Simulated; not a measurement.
**What uniaxial strain ε_zz = −2.00 % does to HgTe**

Base system: HgTe in the zinc blende structure (space group F-43m, No. 216; a = 6.5728 Å). Axes: x, y, z lie along the cube axes.

The change: the cell is compressed by 2.00 % along z with no lateral relaxation; the atoms relax in the strained cell.

Calculations: r2SCAN (PAW, scalar-relativistic without spin-orbit coupling). Γ-centred 12×12×12 mesh, Fermi–Dirac width 0.05 eV.

Volume per atom: 34.78 Å³ (base 35.49 Å³)
Space group: I-4m2 (No. 119) (base F-43m (No. 216))
Energy relative to the base (free energy F): +2.3 meV/atom
Band gap: not established (base zero). The sampled k-points leave 0.05 eV between filled and empty bands, but this is only an upper bound: the lowest empty level found, at Γ, is no minimum, as its band falls away from Γ in the xy plane.
Stress (xx, yy, zz, yz, xz, xy; compression positive): (0.8, 0.8, 1.0, 0.0, 0.0, 0.0) GPa (rough)

Final structure:

```
CELL_PARAMETERS angstrom
      0.00000     3.28639     3.22067
      3.28639     0.00000     3.22067
      3.28639     3.28639     0.00000
ATOMIC_POSITIONS crystal
  Hg 0.00000 0.00000 0.00000
  Te 0.25000 0.25000 0.25000
```

Without a gap, meshes like the base's 12×12×12 leave anisotropic stresses uncertain by several tenths of a GPa, and small strain energies with them. With Hg and Te present, leaving out spin-orbit coupling can change the band edges. No phonon test of stability was made. The final runs are not spin-polarised. The zero gap of unstrained HgTe is a property of the material, a semimetal with inverted bands.
